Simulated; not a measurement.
Related cells compared by their band gap.

Cell A: LiF (P6₃/mmc), 4 atoms in the cell; this is a structure built by hand that this text hasn't matched to a measured one, k-point mesh 12×12×8 on the run's own vectors.
```
CELL_PARAMETERS angstrom
      3.32922     0.00000     0.00000
     -1.66461     2.88319     0.00000
      0.00000     0.00000     4.09471
ATOMIC_POSITIONS crystal
  Li 0.33333 0.66667 0.75000
  F  0.66667 0.33333 0.75000
  F  0.33333 0.66667 0.25000
  Li 0.66667 0.33333 0.25000
```

Cell B: LiF (zinc blende, F-43m), 2 atoms in the cell; this is a structure built by hand that this text hasn't matched to a measured one, k-point mesh 14×14×14 on the run's own vectors.
```
CELL_PARAMETERS angstrom
      0.00000     2.18131     2.18131
      2.18131     0.00000     2.18131
      2.18131     2.18131     0.00000
ATOMIC_POSITIONS crystal
  Li 0.00000 0.00000 0.00000
  F  0.25000 0.25000 0.25000
```

Cell C: LiF (rock salt, Fm-3m), 2 atoms in the cell, k-point mesh 14×14×14 on the run's own vectors.
```yaml
crystal:
  lattice:
    - [0.00000, 2.03342, 2.03342]
    - [2.03342, 0.00000, 2.03342]
    - [2.03342, 2.03342, 0.00000]
  atoms:
    - { symbol: Li, position: [0.00000, 0.00000, 0.00000] }
    - { symbol: F, position: [0.50000, 0.50000, 0.50000] }
```

Computed with an electronic-structure code (plane waves, PAW), its PAW set soft_1, cutoff 420 eV, 500 eV for r2SCAN. The structures are at rest with PBE; other levels are single points on them. HSE06 runs on coarser k-point meshes, which give the PBE gaps of the finer ones within 0.03 eV. Neutral cells; Fermi-Dirac smearing of at most 0.05 eV in the solids, energies taken to zero width. The lattices are those relaxed with PBE, so at other levels the solids can be strained, which adds to the spread. A dispersion term ran beside these levels; it doesn't touch the electrons. Gaps are highest filled to lowest empty Kohn-Sham level on the run's k-point mesh, states of defects and surfaces included; edges off the mesh make the true gap smaller, and under 0.08 eV counts as none.

**Question.** Predict the band gap (eV) of each cell with HSE06.

**Answer.** 
```json
[
 {"system": "A", "HSE06": "9.68"},
 {"system": "B", "HSE06": "9.81"},
 {"system": "C", "HSE06": "11.13"}
]
```

With HSE06 the value is lowest for A and highest for C.

**Question.** How do the other levels compare?

**Answer.** 
| system | PBE | r2SCAN |
|---|---|---|
| A | 7.54 (direct) | 8.25 (direct) |
| B | 7.66 (direct) | 8.38 (direct) |
| C | 8.84 (direct) | 9.80 (direct) |

With PBE the value is lowest for A and highest for C. With r2SCAN the value is lowest for A and highest for C.

The program is a code for electronic structure.
